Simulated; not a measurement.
Given:

```yaml
crystal:
  lattice:
    - [0.00000, 3.24007, 3.24007]
    - [3.24007, 0.00000, 3.24007]
    - [3.24007, 3.24007, 0.00000]
  atoms:
    - { symbol: Te, position: [0.00000, 0.00000, 0.00000] }
    - { symbol: Sn, position: [0.50000, 0.50000, 0.50000] }
```

No spin polarisation.

Calculations: unnamed code, r2SCAN, PAW, cutoff 500 eV, no spin-orbit coupling, earlier PAW set. k-mesh 13×13×13 (Γ-centred); smearing 0.05 eV (Fermi–Dirac).

Task: What is the computed band gap?

Result: 0.28 eV.

Task: Estimate the electron mass.

Result: 0.12 mₑ along k, 0.13 mₑ across (at L).

Spin-orbit coupling, missing from the scalar runs, can matter with Te. Load acts through the strain it causes; cell and atoms are relaxed under it. Masses are band curvatures over ±0.01 Å⁻¹ around the edge. Along k means along the line from Γ to the band edge. Whether these cells are dynamically stable was not tested. The cell was made from SnTe in the rock salt structure (space group Fm-3m, No. 225) by this change: pressure −2 GPa. SnTe is a narrow-gap semiconductor in reality too. Spin-orbit coupling strongly changes its band edges at L, so the gap and masses here hold for the scalar-relativistic bands only.
